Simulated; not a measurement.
Structures of equal composition on the (100) surface of rock-salt TiN: a layer of Ti, one atom over each N; a layer of Ti, one atom over each Ti. The slabs share one bottom face, and each structure is named by its start. These are constructed structures in small cells; real faces may alloy, dewet or reconstruct in larger ones, and not all known structures of the face are among them. Slabs of about 13 Å with all that they carry, Fermi-Dirac smearing of 0.1 eV. Bottom of the slabs: a bare face, its two planes held. Relaxed from the named starts with such symmetry as they have, on meshes of like density; energies extrapolated to zero smearing; no spin-orbit coupling, no U. Spin-polarised runs, if any, are marked in brackets, and their order is one that fits the cell; the others ran without spin.

Host crystal: rock-salt TiN, a metal or without a clear band gap (PBE).

Level of theory: PBE (plane waves to 420 eV, PAW).

Question: Rank these by energy per 1x1 cell (lowest first), as PBE gives it.

Answer: a layer of Ti, one atom over each N (0.000 eV), a layer of Ti, one atom over each Ti (2.251 eV)
